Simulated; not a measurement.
Start from HgSe in the zinc blende structure (space group F-43m, No. 216).

```
HgSe
1.0
    0.00000     3.06639     3.06639
    3.06639     0.00000     3.06639
    3.06639     3.06639     0.00000
Hg Se
1 1
Direct
  0.00000   0.00000   0.00000
  0.25000   0.25000   0.25000
```

Level of theory: plane-wave PAW DFT at the PBEsol level (unnamed code 420 eV), no SOC.

For the base:

| Quantity | Value |
|---|---|
| Volume per atom | 28.83 Å³ |
| Band gap | zero |

Modification: a hydrostatic pressure of 4.5 GPa.

Predict the new volume per atom and band gap.

The volume per atom shrinks by 2.017 Å³ to 26.82 Å³; the band gap is still zero.

A case with no gap was solved on a k-mesh chosen for an insulator, which is coarse for it. Spin-orbit coupling, missing from the scalar runs, can matter with Hg. Load acts through the strain it causes; cell and atoms are relaxed under it. Stability against distortions was not tested. Real HgSe turns from zinc blende to the denser cinnabar structure well below 4.5 GPa; that phase was not computed, so the compressed cell here is a hypothetical one. All final runs are without spin polarisation. The zero gap is a property of zinc blende HgSe, a semimetal with inverted bands: the s-like level at Γ lies below the p-like ones, which are degenerate by symmetry and only partly filled.
